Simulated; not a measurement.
Start from BeSe in the zinc blende structure (space group F-43m, No. 216; a = 5.1778 Å). Axes: x, y, z lie along the cube axes.

Calculations: plane-wave PAW DFT at the PBE level (unnamed code 420 eV), no SOC.

Strains are applied to the cell and any free atomic positions relax; under biaxial strain the out-of-plane vector relaxes too.

One change was made to it. Results:

| quantity | base | after |
|---|---|---|
| shortest interatomic distance | 224.2 pm | 222.7 pm |
| valley order (the lowest conduction-band minima on the path, energy above the VBM, named in the base's zone) | X along ⟨100⟩ 2.67 eV | X along [010] 2.51 eV; X along [001] 2.71 eV |
| pressure (mean of the normal stresses, compression positive) | 0.00 GPa | 1.57 GPa |
| electron mass | 0.90 mₑ along k, 0.27 mₑ across (at X) | 0.87 mₑ along k, 0.27 mₑ across (at X) |

Question: Which change produced these results?
(A) biaxial strain −0.62 %, plane normal [001], relaxed out of plane
(B) biaxial strain −1.60 %, plane normal [001], relaxed out of plane
(C) biaxial strain −2.97 %, plane normal [001], relaxed out of plane

Answer: B, biaxial strain −1.60 %, plane normal [001], relaxed out of plane. For comparison, the valley order in the other runs: biaxial strain −0.62 %, plane normal [001], relaxed out of plane gives X along [010] 2.61 eV; X along [001] 2.69 eV; biaxial strain −2.97 %, plane normal [001], relaxed out of plane gives X along [010] 2.37 eV; X along [001] 2.75 eV.

The levels and masses belong to the bands next to the band gap. Masses are band curvatures over ±0.01 Å⁻¹ around the edge. Along k means along the line from Γ to the band edge. No phonon test of stability was made.
